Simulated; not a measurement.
Start from Ag$_{2}$O (space group Pn-3m, No. 224; a = 4.707 Å). Axes: x, y, z lie along the cube axes.

All numbers come from an electronic-structure code, PBEsol, PAW, cutoff 420 eV, spin-orbit coupling left out.

Base values:

The pressure is 0.0 GPa and the shortest interatomic distance comes out as 2.038 Å. The band gap is zero.

Modification: a pure shear with ε_xy = ε_yx = 0.0167, atoms relaxed at fixed cell.

### Question
Predict the new largest internal atomic displacement.

### Answer
The largest internal atomic displacement is 0.037 Å.

### Question
Predict the new pressure.

### Answer
The pressure (mean of the normal stresses, compression positive) remains 0.0 GPa.

### Question
Predict the new shortest interatomic distance.

### Answer
The shortest interatomic distance is nearly the same (2.037 Å, against 2.038 Å in the base).

### Question
Estimate the effect on the band gap.

### Answer
The band gap stays close to zero: on the 7×7×7 k-mesh the highest filled and lowest empty levels come within about 0.008 eV, at Γ. This mesh is too coarse to tell whether a true gap opens.

### Question
How does this affect the energy relative to the base?

### Answer
The energy is nearly the same.

The cells carry an imposed strain or load. No phonon test of stability was made. No Hubbard U is applied, and correlation can decide whether such a compound is a metal. All final runs are without spin polarisation. Real Ag2O is a semiconductor: the missing gap is a failure of PBEsol.
